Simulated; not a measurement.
Input of the mobility step, the program with PBE, finite-displacement electron-phonon coupling, linearised Boltzmann equation, C (Fd-3m). Condition of this run: k mesh 12x12x12.

Input:
```
crystal:
  lattice:
    - [0.0, 1.7857844636, 1.7857844636]
    - [1.7857844636, 0.0, 1.7857844636]
    - [1.7857844636, 1.7857844636, 0.0]
  atoms:
    - { symbol: C, position: [0.0, 0.0, 0.0] }
    - { symbol: C, position: [0.25, 0.25, 0.25] }
kpoints:
  mp_grid: { grid: [12, 12, 12] }
hamiltonian:
  xc: pbe
  pseudopotentials: { kind: paw }
scf:
  occupations: { method: fixed }
phonons:
  supercell: [4, 4, 4]
  carrier_mobility: { temperatures: [150, 200, 250, 300, 350, 400, 500, 600] }
```

An excerpt of its output:

```
--- Carrier mobility (electrons): potentials and phonons of a 4×4×4 supercell ---
  scattering by the run's harmonic phonons alone; scattering by impurities, by other carriers and their screening is left out, and so is spin–orbit coupling
  band edge at 17.3702 eV
  valley at (0.0000 0.3607 0.3607), 6 points alike, 0.00 meV above the edge
  a displaced site's charge and quadrupole, each over the dielectric constant: up to 0.000 e and 0.226 e·Å; the charges' sum missed by 0.133 e
  the run chose the mesh 122×122×122 (1.5 steps from a valley's bottom to the thermal energy of 150 K, as the couplings on a denser one leave too little of the memory); type phonons.carrier_mobility.mesh for another
  mobility, cm²/(V·s), of a tensor a third of its trace; what the velocities' spread within the cells of the mesh adds; mean energy transported, in kT; Lorenz number, in (k/e)²:
           mesh  steps/k_T     T (K)         cm⁻³     solution         MRTA        SERTA  in cells    energy    Lorenz
    122×122×122       1.47    150.00          few     5.3658e3     5.3441e3     5.1921e3    7.75 %     1.965     1.909
    122×122×122       1.70    200.00          few     3.3532e3     3.3410e3     3.2451e3    5.84 %     1.959     1.836
    122×122×122       1.90    250.00          few     2.2689e3     2.2607e3     2.1982e3    4.66 %     1.941     1.700
    122×122×122       2.08    300.00          few     1.5896e3     1.5837e3     1.5433e3    3.86 %     1.912     1.537
    122×122×122       2.25    350.00          few     1.1377e3     1.1333e3     1.1073e3    3.29 %     1.875     1.382
    122×122×122       2.41    400.00          few     8.3075e2     8.2746e2     8.1065e2    2.88 %     1.833     1.254
    122×122×122       2.69    500.00          few     4.7295e2     4.7110e2     4.6377e2    2.34 %     1.751     1.103
    122×122×122       2.95    600.00          few     2.9346e2     2.9240e2     2.8889e2    2.01 %     1.687     1.061
       61×61×61       0.74    150.00          few     5.8061e3     5.7765e3     5.7390e3   30.63 %     1.869     1.896
       61×61×61       0.85    200.00          few     3.5213e3     3.5059e3     3.4752e3   23.57 %     1.896     1.843
       61×61×61       0.95    250.00          few     2.3405e3     2.3308e3     2.3074e3   18.91 %     1.900     1.712
       61×61×61       1.04    300.00          few     1.6209e3     1.6143e3     1.5975e3   15.64 %     1.886     1.546
       61×61×61       1.13    350.00          few     1.1517e3     1.1469e3     1.1353e3   13.29 %     1.859     1.388
       61×61×61       1.20    400.00          few     8.3712e2     8.3363e2     8.2581e2   11.59 %     1.823     1.258
       61×61×61       1.34    500.00          few     4.7439e2     4.7248e2     4.6894e2    9.38 %     1.747     1.104
       61×61×61       1.47    600.00          few     2.9375e2     2.9267e2     2.9098e2    8.00 %     1.685     1.062
  SERTA leaves out what is scattered into a state
  not converged in the mesh: from the mesh of half the divisions the mobility moves by up to 8.21 %; 7.8 % of it stand in the velocities' spread within the cells; MRTA moves by up to 8.09 %; SERTA moves by up to 10.53 % and is not to be used
  the changes of the potential over all sites missed a rigid shift's by 0.01 % (the site terms' by 0.55 %)
  the long waves of the potentials, up to 0.762 1/Å, are read off 3 elongated supercells
  the phonons are corrected at the wavevectors of the elongated supercells: the repeat alone misses a frequency there by up to 2.82 %, and what leaves one of them out by up to 1.59 %
```

Scattering by harmonic phonons alone: no impurities, screening or carrier-carrier scattering, bands fixed at 0 K. From a coarser fine mesh the mobilities move by up to 8.21 %, most at 150 K. The mesh was bound by memory.
